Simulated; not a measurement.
Input:

```xyz
4
Lattice="4.0036 0.0000 0.0000 -2.0018 3.4672 0.0000 0.0000 0.0000 6.5800" Properties=species:S:1:pos:R:3 pbc="T T T"
Al     0.0000     2.3115     0.0049
Al     2.0018     1.1557     3.2949
As     0.0000     2.3115     2.4692
As     2.0018     1.1557     5.7592
```

Level of theory: PBEsol with spin-orbit coupling, rigid bands (plane waves, PAW). Condition of this run: spin-orbit coupling switched on. How the cell was made: cell and atoms relaxed with PBEsol.

Task: What conductivity effective mass do dilute holes have at 300 K?

Result: 0.58 (x), 0.58 (y), 1.13 (z) mₑ.

Task: Predict the electron conductivity mass (n e² τ/σ) at 300 K, by direction if it differs.

Result: 0.36 (x), 0.36 (y), 0.23 (z) mₑ.

Task: And the band gap?

Result: 1.52 eV at this level; semilocal functionals usually fall short of the measured gap.

Rigid bands, one relaxation time for all states, no polarons.

AlAs (P6_3mc) is not the form stable at room temperature and pressure; it is a metastable, high-pressure, high- or low-temperature or hypothetical form.
